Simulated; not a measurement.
Start from CoO in the zinc blende structure (space group F-43m, No. 216; a = 4.3718 Å; ferromagnetic; a cell from a computed database, its experimental status unchecked; relaxed with 0.1 eV smearing).

Method: PBEsol, no SOC.

For the base:

* **Pressure**: 0.0 GPa
* **Largest site moment**: 1.73 μB
* **Magnetic state**: ferromagnetic

Perturbation: every lattice vector is shortened by 0.47 %, atoms relaxed at fixed cell.

Question: What does the calculation give for the electronic free energy (smearing entropy included) relative to the base, pressure, largest site moment and magnetic state after the change?

Answer: The free energy rises by 0.6 meV/atom; the pressure goes from zero to 1.3 GPa; the largest site moment falls by 0.11 μB, from 1.73 μB to 1.62 μB; the magnetic state remains ferromagnetic.

The cells carry an imposed strain or load. No phonon test of stability was made. No Hubbard U is applied and the magnetic state is the run's own (CoO ferromagnetic); small cells can't hold the antiferromagnetic order that many such compounds have, so gaps and moments can be off. The base started in R3m and relaxed to F-43m at this level. The results depend strongly on smearing: with 0.05 eV and a somewhat coarser k-mesh, the unstrained crystal relaxes to a = 4.351 Å with 1.54 μB on Co, a shift as large as the strain applied here. Extrapolated to zero smearing, the energy falls slightly under this compression instead of rising.
